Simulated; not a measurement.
# Solutes at Σ9 (221) [1-10] symmetric tilt in Si (diamond structure)

All values below come from PBE (plane waves to 420 eV, PAW).

One solute atom a bicrystal cell (high coverage), four sites within some 4 Å of a boundary against the site farthest from both (5 Å or so); the lowest of the four is given, negative where the solute is drawn in.

Spin-orbit coupling is left out.

```tsv
solute	segregation energy (eV)
one Si atom replaced by C	[?]
one Si atom replaced by Sb	-0.14
one Si atom replaced by Ge	-0.046
one Si atom replaced by As	-0.048
one Si atom replaced by Al	-0.15
one Si atom replaced by P	[?]
one Si atom replaced by B	0.081
one Si atom replaced by Ga	-0.12
```

### Question
Complete the blanks.

### Answer

- one Si atom replaced by C, segregation energy (eV): 0.23
- one Si atom replaced by P, segregation energy (eV): 0.014
